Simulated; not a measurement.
# What I → Cl does to CrI3

Consider CrI$_{3}$ in the BiI3 type structure (space group R-3, No. 148; a = 6.656 Å, c = 18.623 Å (hexagonal axes); ferromagnetic; layered, stacked along the Cartesian z axis).

The change: every I is replaced by Cl; the structure is relaxed again.

Level of theory: PBEsol-D3(BJ), scalar-relativistic without spin-orbit coupling. k-mesh 7×7×7 (Γ-centred); smearing 0.05 eV (Fermi–Dirac), for the changed cell.

The volume per atom decreases by 9.16 Å³ (29.77 Å³ → 20.61 Å³) and the density shrinks by 2.845 g/cm³, from 6.03 g/cm³ to 3.19 g/cm³. The lattice parameter a decreases by 78.8 pm (665.6 pm → 586.8 pm) and the c/a ratio grows by 0.029 (2.798 → 2.827). The space group is still R-3 (No. 148) and the shortest interatomic distance drops by 35.3 pm, from 266.7 pm to 231.4 pm. The band gap grows by 0.656 eV (0.94 eV → 1.59 eV) and the gap character goes from indirect, k = (0.167, 0.167, -1/3) in the run's primitive reciprocal basis → T to indirect, L → k = (0.143, -0.429, 0.429) in the run's primitive reciprocal basis. The smallest direct gap grows by 0.59 eV (1.06 eV → 1.65 eV). The magnetic state remains ferromagnetic and the largest site moment falls by 0.26 μB (2.86 μB → 2.60 μB).

Cost of the whole job for the changed cell (relaxation, final SCF and bands): very roughly 9 core-minutes.

Spin-orbit coupling, missing from the scalar runs, can matter with I. No phonon test of stability was made. For CrCl3 in this form, whether it has been made was not checked. No Hubbard U is applied and the magnetic state is the run's own (CrCl3 ferromagnetic); other magnetic orders, such as opposite moments on the two Cr atoms of the primitive cell or on alternate layers, were not tried and can change the gap. The D3 term's C6 switches between coordination references near this geometry, which can add small steps to energies.
